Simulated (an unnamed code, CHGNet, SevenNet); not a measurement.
# Li2CN2 (I4/mmm, No. 139; start mp-9610): properties by level of theory

| level (code) | equilibrium lattice constant a (Å) | lattice parameter c (Å) |
|---|---|---|
| CHGNet 0.3.0 (CHGNet) | … | 8.537 |
| CHGNet-r²SCAN (CHGNet) | 3.719 | 8.560 |
| SevenNet-0 (SevenNet) | 3.714 | 8.761 |
| SevenNet-l3i5 (SevenNet) | 3.730 | 8.688 |
| PBEsol (unnamed code) | … | 8.686 |

Question: Complete the blanks.

Answer: 
- CHGNet 0.3.0 (CHGNet), equilibrium lattice constant a (Å): 3.771
- PBEsol (unnamed code), equilibrium lattice constant a (Å): 3.661

Caveats: the relaxation could not lower the start's symmetry, so the cell can be a saddle point above a distorted one (CHGNet 0.3.0, CHGNet-r²SCAN, SevenNet-0, SevenNet-l3i5, PBEsol). The unnamed code's density-functional and Hartree–Fock values are scalar-relativistic unless marked +SOC, with PAW data made under PBE.

The computed numbers hold no vibrational or temperature effects.

A start named mp-… is a Materials Project structure, which can be a computed phase never made.
